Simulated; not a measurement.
The parent structure is WS2 (space group P6_3/mmc, No. 194; a = 3.154 Å, c = 12.141 Å; layered, stacked along the Cartesian z axis). Axes: x lies along a and z along c of the hexagonal cell.

Level of theory: PBE-D3(BJ), without spin-orbit coupling.

One thing is altered: uniaxial strain ε_xx = −2.40 %, all other strain components held at zero; the atoms relax in the strained cell.

Problem. Predict the stress tensor and what it implies for the stiffness.

Solution. Stress of the strained cell less that of the base (GPa, compression positive):
```
   6.68    0.00    0.00
   0.00    1.26    0.00
   0.00    0.00    0.26
```

Then −Δσ_ii/ε with ε = -0.0240 gives secant stiffness values (nonlinear terms included at this strain): C11 ≈ 278 GPa, C12 ≈ 52 GPa and C13 ≈ 11 GPa.

As a check, the harmonic strain energy −½ V₀ Δσ:ε is 8.7 meV/atom; the computed energy rise is 8.4 meV/atom.

Whether these cells are dynamically stable was not tested.
